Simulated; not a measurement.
## Zone-centre phonon calculation of a (111) slab of Na (cut from a parent of space group no. 229; 6 atoms in the cell) at several settings

```yaml
crystal:
  lattice:
    - [5.95108, 0.00000, 0.00000]
    - [2.97554, 5.15379, 0.00000]
    - [0.00000, 0.00000, 22.07380]
  atoms:
    - { symbol: Na, position: [0.98016, 0.64234, 0.41709] }
    - { symbol: Na, position: [0.65777, 0.29090, 0.36345] }
    - { symbol: Na, position: [0.64743, 0.30842, 0.52745] }
    - { symbol: Na, position: [0.31356, 0.96967, 0.47375] }
    - { symbol: Na, position: [0.32238, 0.96144, 0.63795] }
    - { symbol: Na, position: [0.97870, 0.62723, 0.58031] }
```

Base: PBE, PAW files. Its settings: basis.ecutwfc = 420 eV; kpoints.mp_grid.grid = 4 4 1; hamiltonian.xc = pbe; hamiltonian.pseudopotentials = {kind: paw} (the program's default PAW files); scf.occupations.method = gaussian; scf.occupations.width = 0.05 eV.

Each line gives the change from the base single point and the result:

- kpoints.mp_grid.grid: 4 4 1 → 1 1 1; phonons.method: default → dfpt: zone-centre frequencies (cm⁻¹; negative means imaginary) 0, 0, 0, 20, 37, 38, 40, 70, 71, 95, 97, 101, 112, 113, 119, 121, 122, 124.
- phonons.method: default → dfpt: zone-centre frequencies (cm⁻¹; negative means imaginary) 0, 0, 0, 26, 27, 42, 61, 68, 70, 81, 85, 88, 92, 98, 102, 104, 114, 117.

The starting cell comes from a database of computed structures (which also holds hypothetical and non-ambient phases and stackings), without a prior relaxation at this level. The slab is cut from that crystal, and its faces are unrelaxed. Its atoms were displaced at random.

Frequencies belong to this unrelaxed cell. With the single k-point, the metal slab gets a false gap of 1.5 eV, so that row's frequencies are an artefact of the mesh. At 4 4 1 the slab is metallic, but no denser mesh was run to show that its frequencies are converged.

Left out of this page: 1 run of the series outside the window shown, repeating another row's setting, or not comparable.

Keys are those of the program.
